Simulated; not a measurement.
The starting structures come from a database of crystals and need not be the phases stable at ambient conditions.

# Evanescent states of La2Hf2O7 (Fd-3m, not sure to be the ambient phase, 22 atoms a cell, 14.1 Å³ an atom) along the normal of (001)

Computed with PBEsol (plane waves, PAW).

The gap is the functional's own. No spin-orbit coupling. Mid-gap values are interpolated on the energy grid.

Energies count from the valence-band top; κ is the least over a 4×4 mesh across the current.

```
E (eV)  κ (1/Å)  where
------  -------  -----
0.10      0.094      Γ
0.30      0.159      Γ
0.50      0.200      Γ
0.70      0.231      Γ
0.90      0.255      Γ
1.10      0.275      Γ
1.30      0.292      Γ
1.50      0.305      Γ
1.70      0.316      Γ
1.90      0.324      Γ
2.10      0.331      Γ
2.30      0.334      Γ
2.50      0.336      Γ
2.70      0.335      Γ
2.90      0.331      Γ
3.10      0.324      Γ
3.30      0.313      Γ
3.50      0.298      Γ
3.70      0.276      Γ
3.90      0.245      Γ
4.10      0.118      Γ
```

Problem. How thick must the barrier be to attenuate the transmission by 10^6 when the electrodes' Fermi level lies at 4.10 eV, and what attenuation does that film give at 1.10 eV?

Solution. d = 6 ln 10 / (2 × 0.118) = 58.5 Å. At 1.10 eV it gives 6 × 0.275/0.118 = 14.0 decades.
